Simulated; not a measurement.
**Generalised stacking-fault line: Ti (hcp), prismatic {10-10} plane, cut in the gap of 1.70 Å, slip along 1/3<11-20>**

These are PBE (plane waves to 420 eV, PAW) values and carry that method's errors.

One fault in a tilted periodic cell of 12 layers (15.274 Å high, held); atoms relax along the normal alone, which with the held height raises the peaks somewhat. Slip vector 2.939 Å long. k-points: Γ-centred 14×9×3 mesh; occupations: Fermi-Dirac, 0.10 eV; spin polarisation not allowed. No spin-orbit coupling.

```tsv
fraction of slip	γ (mJ/m²)
0.000	0
0.083	42
0.167	127
0.250	223
0.333	285
0.417	283
0.500	265
0.583	283
0.667	285
0.750	223
0.833	127
0.917	41
```

```json
{
  "highest_fault_energy_on_the_line": "285 mJ/m² at 0.33 of the slip",
  "first maximum (unstable fault energy)": "285 mJ/m² at 0.33",
  "inner minima (faults that can rest on this line)": "265 mJ/m² at 0.50",
  "steepest rise (ideal shear stress of rigid slip, from neighbouring points)": "3.9 GPa",
  "pressure_of_the_held_cell_at_the_peak": "-0.02 GPa"
}
```
